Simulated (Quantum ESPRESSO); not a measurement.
Quantum ESPRESSO 7.5, DFT, PBE, plane waves, PseudoDojo 0.5 standard norm-conserving PBE (local tails restored to the Coulomb form): MoS2 sheet, 1x1, atoms displaced, 3 atoms. Basis and mesh were picked for this test and aren't claimed converged.

- cell = 3.16, 3.16, 17.13 Å; 90, 90, 120°
- distance to the nearest atom = 2.29 to 2.46 Å
- task = scf
- k mesh = 8×8×1
- ecutwfc = 80 Ry
- ecutrho = 320 Ry
- occupations = fixed
- conv_thr = 3e-09 Ry
- tprnfor = true
- tstress = false
- k-point pools (-nk) = 8
- mixing_mode = plain (default)
- mixing_beta = 0.7 (default)
- mixing_ndim = 8 (default)
- k-points computed = 34
- bands = 13
- electrons = 26
- G-vectors of the density = 96413
- FFT grid = 36×36×192

One run each.

All on 8 ranks. Base settings, kept where nothing else is said: diago_david_ndim = 2 (default), diagonalization = david (default), diago_rmm_ndim = 4 (default), diago_rmm_conv = false (default), diago_full_acc = false (default), diago_cg_maxiter = 20 (default) (diago_thr_init not set). The settings tried:
- diagonalization = paro
- diagonalization = rmm-davidson
- diagonalization = cg, diago_cg_maxiter = 5
- the base settings
- diagonalization = rmm-davidson, diago_rmm_ndim = 6
- diago_david_ndim = 3
- diago_thr_init = 1e-05
- diago_full_acc = true
- diago_david_ndim = 4
- diagonalization = rmm-davidson, diago_rmm_ndim = 2
- diagonalization = cg
- diagonalization = rmm-davidson, diago_rmm_conv = true
- diagonalization = rmm-paro

Task: Predict which of these converge in the fewest SCF iterations.

Result: Fewest SCF iterations, with those close behind: diagonalization = paro (10); diago_david_ndim = 4 (13). Most among those that reach the base run's result: diagonalization = rmm-davidson (56). No convergence: diagonalization = rmm-davidson, diago_rmm_ndim = 2 (not converged after the 100 iterations allowed).

| setting | SCF iterations | end |
|---|---|---|
| diagonalization = paro | 10 | converged |
| diago_david_ndim = 4 | 13 | converged |
| diago_david_ndim = 3 | 14 | converged |
| diagonalization = cg | 16 | converged |
| diagonalization = cg, diago_cg_maxiter = 5 | 17 | converged |
| the base settings | 18 | converged |
| diago_full_acc = true | 18 | converged |
| diago_thr_init = 1e-05 | 24 | converged |
| diagonalization = rmm-davidson, diago_rmm_ndim = 6 | 30 | converged |
| diagonalization = rmm-davidson, diago_rmm_conv = true | 37 | converged |
| diagonalization = rmm-paro | 39 | converged |
| diagonalization = rmm-davidson | 56 | converged |
| diagonalization = rmm-davidson, diago_rmm_ndim = 2 | 100 | not converged |

An iteration's cost differs between solvers, so these counts don't give the time.
